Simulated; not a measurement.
The slab is Mo(110), 3x3 cell, 3 layers, lowest layer fixed; cell 9.4 x 8.1 Å at 55°; about 4 Å thick over the host's atoms, 9 atoms held. These are PBE-D3(BJ) (plane waves to 420 eV, PAW) values and carry that method's errors. k mesh 4 x 4 x 1. The slab states were run without spin polarisation. No Hubbard U. Results hold for this slab, coverage and mesh. Energies are static: no zero-point or thermal part. Each state was relaxed from one prepared geometry.

One B2H6 a cell is placed on Mo(110) with one B-H bond already broken, H and B both on Mo. Relaxed result near the molecule:

```
atom    x (Å)  y (Å)  z (Å)
------  -----  -----  -----
Mo(0)   4.711  6.666  5.322
Mo(3)   6.238  8.906  5.423
Mo(6)   3.131  4.399  5.316
Mo(9)   7.836  6.664  5.286
Mo(15)  6.236  4.407  5.437
Mo(18)  1.574  6.654  5.277
Mo(21)  3.138  8.917  5.362
B(a0)   6.307  6.253  6.984
B(a1)   5.247  7.713  7.284
H(a2)   3.137  6.024  6.359
H(a3)   5.973  6.827  8.105
H(a4)   7.577  6.569  7.131
H(a5)   6.175  5.016  7.323
H(a6)   6.049  8.715  7.346
H(a7)   4.363  7.878  8.087
```

Q: What is the energy change on arrival against the free B2H6 and the slab before, and how much of it is dispersion?

A: -4.15 eV (negative: bound); the D3 term gives -0.87 eV of it. Bonds to the surface: Mo(0)-B(a0) 2.34 Å, Mo(0)-B(a1) 2.29 Å, Mo(0)-H(a2) 1.99 Å, Mo(3)-B(a1) 2.42 Å, Mo(3)-H(a6) 1.94 Å, Mo(6)-H(a2) 1.93 Å, Mo(9)-B(a0) 2.32 Å, Mo(9)-H(a4) 1.87 Å, Mo(15)-B(a0) 2.41 Å, Mo(15)-H(a5) 1.98 Å, Mo(18)-H(a2) 2.00 Å. The molecule was dissociated in the starting geometry, so this doesn't show whether it splits by itself. After relaxation H(a2) is apart from both B atoms and sits on Mo, beside a B2H5 fragment, so the energy is that of dissociative adsorption.
